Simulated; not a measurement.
Input:

```yaml
crystal:
  lattice:
    - [3.89335, 0.00000, 0.00000]
    - [0.00000, 5.50603, 0.00000]
    - [0.00000, 0.00000, 16.94668]
  atoms:
    - { symbol: P, position: [0.75000, 0.46264, 0.43083] }
    - { symbol: Ga, position: [0.25000, 0.28736, 0.48329] }
    - { symbol: P, position: [0.25000, 0.96264, 0.56917] }
    - { symbol: Ga, position: [0.75000, 0.78736, 0.51671] }
```

No spin polarisation.

The values are results of PBE, PAW, 420 eV (no spin-orbit coupling), not measurements. Γ-centred 9×6×1 mesh, Fermi–Dirac width 0.05 eV. The cell is a slab with vacuum along z.

Problem. Predict the smallest direct gap, layer's space group and gap character.

Solution. The smallest direct gap comes out as 2.05 eV, the layer's space group (with vacuum) is Pmn2_1 (No. 31) and the gap character is indirect, Γ → k = (0.444, 0, 0) in the run's primitive reciprocal basis.

Stability against distortions was not tested. The cell was made from GaP in the zinc blende structure (space group F-43m, No. 216) by this change: a free-standing slab of 2 layers (4 atoms, 2 a layer) is cut normal to [110], with 15 Å of vacuum and the in-plane cell held at bulk.
